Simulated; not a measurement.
Start from V₂O₃ in the corundum structure (space group R-3c, No. 167; a = 4.973 Å, c = 14.009 Å (hexagonal axes); ferromagnetic). Axes: x lies along a and z along c of the hexagonal cell.

Structures relaxed with r2SCAN (PAW, spin-orbit coupling left out).

Base:

Simulated powder pattern, Cu Kα, λ = 1.54184 Å (kinematic, ideal powder, no thermal factors, no anomalous dispersion; the 14 strongest lines at most, above 2 %, up to 2θ = 90°):

| 2θ (°) | I/Imax (%) | hkl |
|---|---|---|
| 24.26 | 63 | (012) |
| 32.96 | 100 | (104) |
| 36.12 | 83 | (110) |
| 41.13 | 33 | (113) |
| 49.70 | 38 | (024) |
| 53.86 | 96 | (116) |
| 58.18 | 6.3 | (122) |
| 62.96 | 31 | (214) |
| 64.96 | 42 | (300) |
| 70.71 | 17 | (1 0 10) |
| 76.64 | 8.6 | (220) |
| 82.06 | 9.2 | (0 2 10) |
| 85.98 | 9.1 | (134) |
| 89.25 | 19 | (226) |

After one change:

Simulated powder pattern, Cu Kα, λ = 1.54184 Å (kinematic, ideal powder, no thermal factors, no anomalous dispersion; the 14 strongest lines at most, above 2 %, up to 2θ = 90°):

```
2θ (°)  I/Imax (%)
------  ----------
24.01           55
33.17          100
35.22           84
40.57           32
49.16           40
54.01           82
56.81          5.2
61.91           34
63.21           44
72.42           15
74.47          8.8
83.16          8.4
83.99          9.8
87.80           16
```

Q: Name the change that was made.
A) biaxial strain +2.47 %, plane normal [001], relaxed out of plane
B) isotropic strain +2.95 %
C) biaxial strain −3.79 %, plane normal [001], relaxed out of plane
D) biaxial strain +1.76 %, plane normal [001], relaxed out of plane

A: A, biaxial strain +2.47 %, plane normal [001], relaxed out of plane. Its volume per atom is 10.24 Å³ against 10.00 Å³, and its space group is R-3c (No. 167).

Other magnetic orders, which the real material may have, were not ruled out. No phonon test of stability was made. No Hubbard U is applied, and correlation can decide whether such a compound is a metal.
